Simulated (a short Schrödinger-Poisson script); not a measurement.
System: symmetric double-gate stack, SiO2 on p-type Si(100), at 300 K.

```
layer  material  thickness (nm)  Na (cm⁻³)
-----  --------  --------------  ---------
1          SiO2             3.8          -
2            Si               4       8e15
3          SiO2             3.8          -
```

Constants are typed, rounded textbook-type inputs, not results; the design itself was drawn at random and stands for no fabricated device. SiO2: permittivity 3.9, conduction-band edge (eV) 3.15, gap (eV) 9, electron mass (mₑ) 0.5. Si: permittivity 11.7, conduction-band edge (eV) 0, gap (eV) 1.124, Nv at 300 K (cm⁻³) 3.1e19.

Channel valleys (confinement mass, in-plane density-of-states mass, number): Δ2 0.916, 0.19, 2; Δ4 0.19, 0.417, 4. At the gates, both at one voltage, the conduction-band edge of layer 1 lies 3.18 eV − eVg above the Fermi level of the channel. Gaps are held at their typed values at every temperature. Mesh 0.03 nm at interfaces.

Solved with a short Schrödinger-Poisson script written for these runs: 1D Poisson equation in equilibrium, electrons quantum, Hartree (BenDaniel-Duke, 12 states a valley, the channel's in-plane mass for all, wave functions ending at the dielectric), parabolic valleys, classical holes, full ionisation, no traps, pinning or gate leakage.

The same stack at other levels of the model or other numerical settings:

```tsv
run	sheet density of all electrons at Vg = 2.25 V (cm⁻²)	sheet density of all electrons at Vg = 0.45 V (cm⁻²)	capacitance of both gates at Vg = 2.25 V (μF/cm²)	rough cost against the base
base	2.21e13	4.02e12	1.65	about 1
electrons treated as classical, Boltzmann	2.43e13	4.78e12	1.77	0.07
electrons treated as classical, Fermi-Dirac	2.38e13	4.73e12	1.73	0.2
mesh six times as coarse	2.21e13	4.02e12	1.65	0.4
one subband a valley	2.19e13	3.99e12	1.63	0.5
```

The classical rows ignore confinement, and Boltzmann statistics overrate the density once the band edge passes the Fermi level.
